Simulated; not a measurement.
Si vacancy + B on the C site in 4H silicon carbide (the name describes the start): one set of geometries, relaxed with PBE, evaluated (PAW, plane waves to 420 eV, 500 eV under r2SCAN) with PBE, r2SCAN.

Details: 96-site cell; 2×2×2 shifted k-points; start: the Si(k) site; C(h) 1.89 Å away; charged states image-corrected; corrections reach 1.1 eV, so highly charged states may be off by several tenths; relaxed from one start, so a lower configuration may exist; flagged in the runs: a host whose relaxation on this sampling wasn't shown to rest.

```csv
quantity,PBE,r2SCAN
host gap (eV),2.23,…
ε(0/−1) above the VBM (eV),0.59,…
ε(−1/−2) above the VBM (eV),1.52,…
"neutral formation energy against alpha boron, graphite, silicon (eV)",8.26,…
largest moment on one atom at charge 0 (μB),0.29,…
largest moment on one atom at charge −1 (μB),0.29,…
largest moment on one atom at charge −2 (μB),0.19,…
```

Given the lower rungs, what does r2SCAN give?


- host gap (eV), r2SCAN: 2.59
- ε(0/−1) above the VBM (eV), r2SCAN: 0.66
- ε(−1/−2) above the VBM (eV), r2SCAN: 1.85
- neutral formation energy against alpha boron, graphite, silicon (eV), r2SCAN: 8.57
- largest moment on one atom at charge 0 (μB), r2SCAN: 0.37
- largest moment on one atom at charge −1 (μB), r2SCAN: 0.34
- largest moment on one atom at charge −2 (μB), r2SCAN: 0.24

The program is a quantum-chemistry and plane-wave code.
